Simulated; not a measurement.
# BaInHO₂ (model structure, started from the SrVO2H type, P4/mmm, No. 123, 5 atoms in the cell)

The numbers are results of dielectric-dependent PBEsol hybrid (PAW), not measurements.

Run with plane-wave cutoff 460 eV, 6×6×6 k mesh, Fermi–Dirac smearing 0.01 eV, exact-exchange fraction 0.182 as found, scalar-relativistic PAW data made under PBE.

Cell (relaxed with PBEsol):

```cif
data_HBaInO2
_chemical_formula_sum 'Ba1 In1 O2 H1'
_space_group_name_H-M_alt 'P4/mmm'
_space_group_IT_number 123
_space_group_name_Hall '-P 4 2'
_cell_length_a 4.28365
_cell_length_b 4.28365
_cell_length_c 3.88015
_cell_angle_alpha 90.000
_cell_angle_beta 90.000
_cell_angle_gamma 90.000
loop_
_atom_site_label
_atom_site_type_symbol
_atom_site_symmetry_multiplicity
_atom_site_Wyckoff_symbol
_atom_site_fract_x
_atom_site_fract_y
_atom_site_fract_z
_atom_site_occupancy
Ba1 Ba 1 d 0.50000 0.50000 0.50000 1
In1 In 1 a 0.00000 0.00000 0.00000 1
O1 O 2 f 0.00000 0.50000 0.00000 1
H1 H 1 b 0.00000 0.00000 0.50000 1
```

```
Item                                                              Result
-------------------------------------------  ---------------------------
band gap                                     2.08 eV (on the SCF k mesh)
smallest direct gap on the k points sampled                      2.70 eV
direct gap at Γ                                                  6.26 eV
```

Note: the relaxation could raise the start's symmetry but not lower it, so the cell can be a saddle point; cell and atoms aren't relaxed at this level (pressure -1.7 GPa).

Spin–orbit coupling is not included.

Static lattice: no zero-point or thermal effects.

A model structure was made by putting elements into a prototype or built by hand; it is no filed structure, need not be a known phase, and can be a saddle point held by its symmetry.

The program is a first-principles code.
